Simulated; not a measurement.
Base system: a 24-atom supercell of InCuS$_{2}$ in the chalcopyrite structure (space group I-42d, No. 122; a = 5.577 Å, c = 11.234 Å) at its relaxed geometry.

(Cell as relaxed with PBE.)

Levels (PAW): PBE (420 eV, spin-orbit coupling left out); PBEsol (420 eV, no spin-orbit coupling).

Each level relaxes its own structure.

Modification: one In atom is replaced by Tl, atoms relaxed at fixed cell, starting from a slightly rattled geometry.

| quantity | PBE | PBEsol |
|---|---|---|
| largest displacement of a host atom from its site in the perfect cell | 0.10 Å | 0.08 Å |
| pressure | 0.6 GPa | 0.6 GPa |

The two agree on the pressure. Neither level is exact; PBEsol is the comparison here, not a measurement.

The cell is small, so the values are those of an ordered compound at a high defect concentration; dilute-limit values will differ. All final runs are without spin polarisation.
